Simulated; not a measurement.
# By hand: surface energy of the Zn(0001) slab, the mean of its two faces

This concerns the surface energy of the Zn(0001) slab, the mean of its two faces. Reaction: 24 Zn (hcp) → cell A.

A: a slab of Zn (hcp, P6₃/mmc) cut along (0001), 24 atoms, hexagonal cell of 5.29 Å (24.2 Å²), symmetry P-3m1, 12.6 Å thick under 16 Å of vacuum, in-plane vectors held at the crystal's; planes from bottom to top: Zn4 × 6; all atoms within 0.5 Å of the crystal's sites, so no reconstruction; spin state with PBE: run without spin.

The program with PAW potentials; structures come from PBE relaxations, nuclei static, no net charge. The program runs with its PAW set soft_1. Other levels take these structures. The lattices are those relaxed with PBE, so at other levels the solids can be strained, which adds to the spread. Larger cells are relaxed from a start prepared with the learned potential CHGNet till forces fall under 0.03 eV/Å, which some starts already meet. A dispersion term (D3(BJ), or D4 for r2SCAN) was computed beside these levels and is taken off wherever the name lacks it.

Total energies of the cells in eV, at zero smearing width. They compare only within one column; the weights balance every element.

| cell | atoms | weight | r2SCAN | LDA |
|---|---|---|---|---|
| A: Zn(0001) slab | 24 | +1 | -79814.78879 | -77907.38282 |
| Zn (hcp) | 8 | −3 | -26605.33069 | -25969.70497 |

r2SCAN: (-79814.78879) − 3 × (-26605.33069) = 1.2033 eV; dividing by 2 × 24.215 Å² and converting at 16.022 J/m² per eV/Å² gives 0.40 J/m².

LDA: (-77907.38282) − 3 × (-25969.70497) = 1.7321 eV; dividing by 2 × 24.215 Å² and converting at 16.022 J/m² per eV/Å² gives 0.57 J/m².
